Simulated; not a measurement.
Several settings converged on TiB2Mo (Amm2, 4 atoms in the cell)

```
TiB2Mo
1.0
    3.06714     0.00000     0.00000
    0.00000     1.58076     4.20052
    0.00000    -1.58076     4.20052
Ti B Mo
1 2 1
Direct
  0.00000   0.14730   0.14730
  0.50000   0.55875   0.55875
  0.00000   0.43994   0.43994
  0.50000   0.85402   0.85402
```

Base method: LDA (PW92), default PAW files made with PBE (plane waves).

Base settings: basis.ecutwfc = 420 eV; kpoints.mp_grid.grid = 11 11 11; hamiltonian.xc = lda; hamiltonian.pseudopotentials = {kind: paw} (the program's default PAW files); scf.occupations.method = gaussian; scf.occupations.width = 0.1 eV.

Core times come from one kind of shared machine, to one figure; runs under 30 s give none.

**Zone-centre phonons against the cutoff**

In this ladder: phonons.method = dfpt.

The mesh stays at the base's, so the ladder's end is converged at best in this setting alone.

Frequencies are those of the unrelaxed cell, without the LO-TO term of polar crystals.

Only quantities that move along the ladder and can be compared are tabulated.

| basis.ecutwfc | highest zone-centre frequency (cm⁻¹) | lowest optical frequency (cm⁻¹) | core time / last (rough) |
|---|---|---|---|
| 210 eV | 727.9 | 240.2 | 0.2 |
| 250 eV | 667.4 | 258.5 | 0.2 |
| 295 eV | 659.4 | 256.3 | 0.6 |
| 355 eV | 666.9 | 253.7 | 0.5 |
| 420 eV | 668.6 | 253.6 | 0.5 |
| 630 eV | 668.5 | 253.6 | 1 |

Coarsest basis.ecutwfc that holds the highest zone-centre frequency within 5 cm⁻¹ of the last step, with all finer ones: 355 eV; the step before is off by 9.2 cm⁻¹.

Coarsest basis.ecutwfc that holds the lowest optical frequency within 1 cm⁻¹ of the last step, with all finer ones: 355 eV; the step before is off by 2.7 cm⁻¹.

**Zone-centre phonons against the mesh**

In this ladder: phonons.method = dfpt.

Frequencies are those of the unrelaxed cell, without the LO-TO term of polar crystals.

Only quantities that move along the ladder and can be compared are tabulated.

```csv
kpoints.mp_grid.grid,highest zone-centre frequency (cm⁻¹),lowest optical frequency (cm⁻¹),core time / last (rough)
3 3 3,638.4,227.9,–
4 4 4,670.2,252.2,–
5 5 5,673.1,254.7,0.1
7 7 7,664.3,256.8,0.2
10 11 11,668.8,258.1,0.7
13 13 13,668.8,258.8,1
```

Coarsest kpoints.mp_grid.grid that holds the highest zone-centre frequency within 2 cm⁻¹ of the last step, with all finer ones: 10 11 11; the step before is off by 4.4 cm⁻¹.

The lowest optical frequency is not settled with the mesh: at the same cutoff, the base's 11 11 11 mesh gives 253.6 cm⁻¹ (see the cutoff ladder), below the values of both 10 11 11 and 13 13 13.

**The force threshold of a relaxation**

On TiB2Mo (Amm2, 4 atoms in the cell): one atom moved by 0.15 angstrom.

In this ladder: relax = atoms.

The mesh stays at the base's, so the ladder's end is converged at best in this setting alone.

Only quantities that move along the ladder and can be compared are tabulated.

| relax.f_tol | free energy less the last step's (meV/atom) | largest force left (eV/Å) | relaxation steps | core time / last (rough) |
|---|---|---|---|---|
| 0.2 eV/Å | 0.19 | 0.1257 | 3 | 0.7 |
| 0.1 eV/Å | 0.01 | 0.0237 | 4 | 0.6 |
| 0.05 eV/Å | 0.01 | 0.0237 | 4 | 0.7 |
| 0.02 eV/Å | 0.00 | 0.0050 | 5 | 1.0 |
| 0.005 eV/Å | 0.00 | 0.0037 | 5 | 0.9 |
| 0.001 eV/Å | 0.00 | 0.0000 | 6 | 1 |

Coarsest relax.f_tol that holds the free energy within 0.05 meV/atom of the last step, with all finer ones: 0.1 eV/Å; the step before is off by 0.19 meV/atom.

The largest force left need only end below the threshold, so it doesn't fall at every step: 0.1 and 0.05 eV/Å both stop after 4 steps with the same force left.

On the base run: the starting cell comes from a database of computed structures (which also holds hypothetical and non-ambient phases and stackings), without a prior relaxation at this level. Its lattice was rescaled by up to half a per cent. Spin polarisation is off. In the base run, with a pressure of about -8 GPa the cell is away from its equilibrium volume at this level.

Keys are those of the program.
